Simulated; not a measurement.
We look at the surface energy of the Al(111) slab, the mean of its two faces. Reaction: 4 Al (fcc) → cell A.

Cell A: a slab of Al (fcc, Fm-3m) cut along (111), 4 atoms, hexagonal cell of 2.86 Å (7.1 Å²), symmetry P-3m1, 7.0 Å thick under 16 Å of vacuum, in-plane vectors held at the crystal's; planes from bottom to top: Al × 4; all atoms within 0.5 Å of the crystal's sites, so no reconstruction; spin state with PBE: run without spin, k-point mesh 18×18×1.
```xyz
4
Lattice="2.8575 0.0000 0.0000 1.4287 2.4747 0.0000 0.0000 0.0000 22.9994" Properties=species:S:1:pos:R:3 pbc="T T T"
Al     0.0000     0.0000     7.9997
Al     1.4287     0.8249    10.3478
Al     2.8575     1.6498    12.6516
Al     0.0000     0.0000    14.9997
```

Reference: Al (fcc, Fm-3m), 1 atom in the cell, a perfect crystal on lattice vectors that match the other cells', k-point mesh 18×18×20 on the run's own vectors.

Plane-wave PAW calculations with the program, its default PAW set, cutoff 420 eV, 500 eV for r2SCAN. The structures are at rest with PBE, within the held lattices; other levels are single points on them. Neutral cells; Fermi-Dirac smearing of at most 0.10 eV in the solids, energies taken to zero width. The lattices are those relaxed with PBE, so at other levels the solids can be strained, which adds to the spread. A dispersion term (D3(BJ), or D4 for r2SCAN) was computed beside these levels and is taken off wherever the name lacks it. Static lattices, no vibrational contributions. Values are for these cell sizes.

Question: What value does PBE give?

Answer: 0.85 J/m², for 4 Al (fcc) → cell A.

Question: What do the other levels give, and how wide is the spread?

Answer: 
| Method | value (J/m²) | less PBE |
|---|---|---|
| PBE+D3(BJ) | 1.22 | 0.37 |
| r2SCAN+D4 | 1.11 | 0.26 |

The levels span 0.37 J/m², from PBE (0.85) to PBE+D3(BJ) (1.22).
